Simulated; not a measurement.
A computed series for In2HgTe4: response to strain

Consider In₂HgTe₄ (space group I-4, No. 82; a = 6.231 Å, c = 12.405 Å). Axes: x, y, z lie along a, b, c of the conventional cell.

Strains are applied to the cell and any free atomic positions relax; under biaxial strain the out-of-plane vector relaxes too.

Level of theory: PBEsol, PAW, 420 eV (scalar-relativistic without spin-orbit coupling).

Notes on the quantities. energy relative to the base: free energy F.

```tsv
case	energy relative to the base	out-of-plane strain
base	0 meV/atom	–
biaxial strain −3.00 %, plane normal [001], relaxed out of plane	+7.6 meV/atom	+3.14 %
biaxial strain −2.25 %, plane normal [001], relaxed out of plane	+4.1 meV/atom	+2.36 %
biaxial strain −1.50 %, plane normal [001], relaxed out of plane	+1.8 meV/atom	+1.57 %
biaxial strain −0.75 %, plane normal [001], relaxed out of plane	?	?
```

Question: Some entries are withheld; estimate them.

Answer: 
- biaxial strain −0.75 %, plane normal [001], relaxed out of plane, energy relative to the base: +0.4 meV/atom
- biaxial strain −0.75 %, plane normal [001], relaxed out of plane, out-of-plane strain: +0.79 %

Whether these cells are dynamically stable was not tested.
